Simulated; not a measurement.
Start of a relaxation of Al2O3(0001)-slab (20 atoms):

```yaml
crystal:
  lattice:
    - [4.78000, 0.00000, 0.00000]
    - [-2.39000, 4.13960, 0.00000]
    - [0.00000, 0.00000, 26.25700]
  atoms:
    - { symbol: Al, position: [0.00000, 0.00000, 0.42608] }
    - { symbol: Al, position: [0.66667, 0.33333, 0.34277] }
    - { symbol: Al, position: [0.33333, 0.66667, 0.40729] }
    - { symbol: Al, position: [0.66667, 0.33333, 0.49060] }
    - { symbol: O, position: [0.69381, 0.00000, 0.37503] }
    - { symbol: O, position: [0.30620, 0.30620, 0.37503] }
    - { symbol: O, position: [0.63953, 0.66667, 0.45834] }
    - { symbol: O, position: [0.33333, 0.97286, 0.45834] }
    - { symbol: O, position: [0.02714, 0.36047, 0.45834] }
    - { symbol: O, position: [0.00000, 0.69380, 0.37503] }
    - { symbol: Al, position: [0.66667, 0.33333, 0.59271] }
    - { symbol: Al, position: [0.33333, 0.66667, 0.50940] }
    - { symbol: Al, position: [0.00000, 0.00000, 0.57392] }
    - { symbol: Al, position: [0.33333, 0.66667, 0.65723] }
    - { symbol: O, position: [0.36047, 0.33333, 0.54166] }
    - { symbol: O, position: [0.97286, 0.63953, 0.54166] }
    - { symbol: O, position: [0.30619, 0.00000, 0.62497] }
    - { symbol: O, position: [0.00000, 0.30620, 0.62497] }
    - { symbol: O, position: [0.69380, 0.69380, 0.62497] }
    - { symbol: O, position: [0.66667, 0.02714, 0.54166] }
```

These are PBE+D3(BJ) (plane waves to 420 eV, PAW) values and carry that method's errors. Scalar-relativistic, without spin–orbit coupling. Its k-point mesh 9×9×1, Fermi–Dirac width 0.01 eV.

Held fixed: cell quantities c, alpha, beta; free forces relaxed under 0.01 eV/Å.

Problem. What does it relax into, and how much energy is released?

Solution. The energy falls by 5.061 eV, and the end has space group P-3, which the start had and the run cannot lower.

```yaml
crystal:
  lattice:
    - [4.87103, 0.00000, 0.00000]
    - [-2.43552, 4.21844, 0.00000]
    - [0.00000, 0.00000, 26.25700]
  atoms:
    - { symbol: Al, position: [0.00000, 0.00000, 0.41985] }
    - { symbol: Al, position: [0.66667, 0.33333, 0.37582] }
    - { symbol: Al, position: [0.33333, 0.66667, 0.40816] }
    - { symbol: Al, position: [0.66667, 0.33333, 0.49269] }
    - { symbol: O, position: [0.67751, 0.98718, 0.37678] }
    - { symbol: O, position: [0.30967, 0.32249, 0.37678] }
    - { symbol: O, position: [0.64277, 0.66248, 0.45809] }
    - { symbol: O, position: [0.33752, 0.98028, 0.45809] }
    - { symbol: O, position: [0.01972, 0.35723, 0.45809] }
    - { symbol: O, position: [0.01282, 0.69033, 0.37678] }
    - { symbol: Al, position: [0.66667, 0.33333, 0.59184] }
    - { symbol: Al, position: [0.33333, 0.66667, 0.50731] }
    - { symbol: Al, position: [0.00000, 0.00000, 0.58015] }
    - { symbol: Al, position: [0.33333, 0.66667, 0.62418] }
    - { symbol: O, position: [0.35723, 0.33752, 0.54191] }
    - { symbol: O, position: [0.98028, 0.64277, 0.54191] }
    - { symbol: O, position: [0.32249, 0.01282, 0.62322] }
    - { symbol: O, position: [0.98718, 0.30967, 0.62322] }
    - { symbol: O, position: [0.69033, 0.67751, 0.62322] }
    - { symbol: O, position: [0.66248, 0.01972, 0.54191] }
```
